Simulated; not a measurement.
The parent structure is BaTiO3 in the cubic perovskite structure (space group Pm-3m, No. 221; a = 3.970 Å).

Now apply this change: a hydrostatic pressure of 60 GPa.

Levels (PAW): PBEsol (420 eV, no spin-orbit coupling); r2SCAN (500 eV, without spin-orbit coupling); HSE06 (420 eV, no SOC).

One geometry, relaxed with PBEsol, under each level:

| level | band gap | lowest conduction level above the VBM at special points | pressure |
|---|---|---|---|
| PBEsol | 1.93 eV | Γ 1.93 eV; X 2.15 eV; M 4.62 eV; R 5.61 eV | 60.00 GPa |
| r2SCAN | 2.43 eV | Γ 2.43 eV; X 2.64 eV; M 5.03 eV; R 6.04 eV | 67.83 GPa |
| HSE06 | 3.49 eV | Γ 3.49 eV; X 3.74 eV; M 6.39 eV | – |

Single points use the geometry relaxed with PBEsol. Their cutoffs differ, which shifts pressures a little. Load acts through the strain it causes; cell and atoms are relaxed under it. No phonon test of stability was made. No other phases were tried under pressure. All final runs are without spin polarisation. Many cubic perovskites are stable only at high temperature; tilts and polar distortions were not tested. This is not the structure that BaTiO3 has at room temperature and ambient pressure.
